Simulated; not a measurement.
```yaml
crystal:
  lattice:
    - [4.40354, 0.00000, 0.00000]
    - [0.00000, 6.21988, 0.00000]
    - [0.00000, 0.00000, 30.65614]
  atoms:
    - { symbol: Al, position: [0.00000, 0.98551, 0.99849] }
    - { symbol: Sb, position: [0.50000, 0.22994, 0.00060] }
    - { symbol: Al, position: [0.50000, 0.47706, 0.07192] }
    - { symbol: Sb, position: [0.00000, 0.72737, 0.06969] }
    - { symbol: Al, position: [0.00000, 0.97788, 0.14196] }
    - { symbol: Sb, position: [0.50000, 0.22766, 0.14340] }
    - { symbol: Al, position: [0.50000, 0.47857, 0.21479] }
    - { symbol: Sb, position: [0.00000, 0.72854, 0.21418] }
    - { symbol: Al, position: [0.00000, 0.97819, 0.28627] }
    - { symbol: Sb, position: [0.50000, 0.22801, 0.28627] }
    - { symbol: Al, position: [0.50000, 0.47857, 0.35776] }
    - { symbol: Sb, position: [0.00000, 0.72854, 0.35836] }
    - { symbol: Al, position: [0.00000, 0.97788, 0.43058] }
    - { symbol: Sb, position: [0.50000, 0.22766, 0.42915] }
    - { symbol: Al, position: [0.50000, 0.47706, 0.50063] }
    - { symbol: Sb, position: [0.00000, 0.72737, 0.50285] }
    - { symbol: Al, position: [0.00000, 0.98551, 0.57405] }
    - { symbol: Sb, position: [0.50000, 0.22994, 0.57194] }
    - { symbol: Cd, position: [0.50000, 0.52213, 0.64087] }
    - { symbol: Se, position: [0.00000, 0.78396, 0.64337] }
    - { symbol: Cd, position: [0.00000, 0.04664, 0.71497] }
    - { symbol: Se, position: [0.50000, 0.29266, 0.71559] }
    - { symbol: Cd, position: [0.50000, 0.54497, 0.78627] }
    - { symbol: Se, position: [0.00000, 0.79297, 0.78627] }
    - { symbol: Cd, position: [0.00000, 0.04664, 0.85757] }
    - { symbol: Se, position: [0.50000, 0.29266, 0.85695] }
    - { symbol: Cd, position: [0.50000, 0.52213, 0.93168] }
    - { symbol: Se, position: [0.00000, 0.78396, 0.92917] }
```

These are PBE (plane waves to 420 eV, PAW) values and carry that method's errors. Scalar-relativistic, without spin–orbit coupling; with elements this heavy it can move edges by tenths of an eV. Its k-point mesh 6×4×1, Fermi–Dirac width 0.01 eV.

Question: This cell holds two materials in layers. Name them, and give its gap.

Answer: A (110) superlattice of 9 layers of AlSb and 5 of CdSe (both in the zinc blende type), in-plane lattice that of AlSb; the cell holds Al9Sb9Cd5Se5 (CdSe held in this type, which need not be the stable form); the substrate's cell, relaxed on its own mesh, departs from cubic by 0.1 %.
- PBE gap of the superlattice over the mesh and listed points off it: 0.35 eV
